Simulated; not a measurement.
Data:

End structure of the (221) surface of fcc La in its 1x1 cell, outermost plane spacing 0.88 Å in the ideal cut:

```
CELL_PARAMETERS angstrom
      3.73718     0.00000     0.00000
      0.00000    11.21154     0.00000
      0.00000     0.00000    26.00000
ATOMIC_POSITIONS crystal
  La 0.50000 0.74423 0.32434
  La 0.00000 0.45485 0.34816
  La 0.50000 0.15649 0.37845
  La 0.00000 0.89116 0.42372
  La 0.50000 0.60856 0.44763
  La 0.00000 0.32547 0.47659
  La 0.50000 0.06342 0.52341
  La 0.00000 0.78032 0.55237
  La 0.50000 0.49773 0.57628
  La 0.00000 0.23240 0.62155
  La 0.50000 0.93404 0.65184
  La 0.00000 0.64466 0.67566
```

Slab: 12 atoms, 9.7 Å thick at the start (thin: gaps and levels are the slab's own); k 10x4x1, smearing 0.1 eV, dipole-corrected; all atoms relaxed; held to the start's symmetry, so lower structures may exist; no spin, no spin-orbit, no U.

Problem. Predict the work function of the top face from PBE.

Solution. 2.98 eV

Problem. What surface energy (mean of both faces) does PBE give?

Solution. 0.76 J/m²
